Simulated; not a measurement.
Cell and atoms of amorphous Ge$_{12}$Sb$_{12}$Te$_{30}$Y$_{3}$:

```
YGe4Sb4Te10
1.0
   11.82780     0.49588     0.25804
    0.49588    12.60439     0.22809
    0.25804     0.22809    11.55329
Ge Sb Te Y
12 12 30 3
Direct
  0.29444   0.61105   0.48290
  0.96625   0.51841   0.35705
  0.07736   0.67266   0.16007
  0.59670   0.28449   0.90525
  0.85339   0.93198   0.10976
  0.66297   0.25399   0.66813
  0.19516   0.07297   0.31996
  0.77798   0.42583   0.11666
  0.84719   0.48225   0.61648
  0.31154   0.12606   0.03172
  0.65401   0.99335   0.41635
  0.35810   0.82777   0.04805
  0.28405   0.38039   0.24836
  0.87209   0.21776   0.37506
  0.37785   0.23366   0.56133
  0.19758   0.34285   0.72094
  0.44377   0.07788   0.73854
  0.98450   0.97447   0.63657
  0.79185   0.04834   0.79019
  0.97574   0.73060   0.42145
  0.70974   0.11202   0.15614
  0.30171   0.89687   0.72578
  0.39331   0.91176   0.48339
  0.08576   0.94322   0.05794
  0.89427   0.98403   0.39431
  0.06549   0.16719   0.16026
  0.61860   0.47059   0.66775
  0.28664   0.54482   0.71908
  0.63428   0.94391   0.65189
  0.29834   0.33519   0.94999
  0.02133   0.47178   0.13258
  0.47176   0.75931   0.84196
  0.34649   0.61645   0.12061
  0.54617   0.36706   0.12987
  0.10263   0.73839   0.93892
  0.82179   0.23864   0.97716
  0.55262   0.08372   0.97548
  0.11868   0.37554   0.45060
  0.09268   0.76020   0.64749
  0.44112   0.45136   0.40561
  0.18377   0.10279   0.54808
  0.69430   0.59942   0.98840
  0.78558   0.70763   0.58373
  0.89508   0.24439   0.61975
  0.38902   0.15685   0.25489
  0.74998   0.46788   0.35653
  0.75571   0.86031   0.92738
  0.49838   0.69963   0.49440
  0.82169   0.74337   0.22323
  0.95283   0.44631   0.82710
  0.07766   0.07237   0.85161
  0.52421   0.87317   0.19025
  0.21649   0.86225   0.33027
  0.62880   0.21440   0.43697
  0.47412   0.50871   0.90479
  0.57017   0.63446   0.23625
  0.90002   0.68029   0.81624
```

The numbers are results of PBE-D3(BJ), scalar-relativistic without spin-orbit coupling, PAW (unnamed code default set, large-core Te) (plane waves to 420 eV), not measurements. Neutral PBE cell, which sets geometry, pressure and energy: sampling: a 2×2×2 Γ-centred mesh; Fermi-Dirac width 0.05 eV; collinear spin, started from a total moment of 1 μB.

It comes from a melt-quench run on a machine-learned potential (CHGNet), relaxed afterwards by DFT. The hot cell was widened where its pressure passed 15 GPa and was brought back towards the set density. It is the lowest in DFT energy of 3 quenches. It is a model cell: composition and starting density were chosen by hand, and all elements were melted together. The geometry includes D3(BJ) dispersion. Its density started from a set value of 5.83 and ended at 6.21 g/cm³. The simulated quench (nominally 63 K/ps over its main leg) is rapid and tends to freeze in more defects than a deposited or slowly cooled glass has. A cell of this size samples the disorder only roughly. Volume and shape were free in the relaxation.

Problem. Give the spacing of the highest filled and lowest empty levels.

Solution. 
```yaml
Residual pressure on a 2×2×2 Γ-centred mesh, after relaxation on a coarser one: 0.06 GPa
Largest force and stress component on that mesh (the relaxation ran on one k-point at (1/4, 1/4, 1/4)): 0.15 eV/Å and 0.1 GPa
Gap on a 2×2×2 Γ-centred mesh (PBE): none (a band is partly filled)
net_moment: 0.00 μB
```

The levels at the Fermi energy are partly filled: the cell has an odd number of electrons and the starting moment vanished, so both spins share a half-filled band, and no gap can open in this state. A closed spacing in one fast-quenched cell at PBE doesn't show the material to be a metal.

Cut-offs for bonds: Ge-Ge 2.85 Å, Ge-Sb 3.00 Å, Ge-Te 3.08 Å, Ge-Y 3.41 Å, Sb-Sb 3.24 Å, Sb-Te 3.18 Å, Sb-Y 3.62 Å, Te-Te 3.31 Å, Te-Y 3.61 Å, Y-Y 4.18 Å.
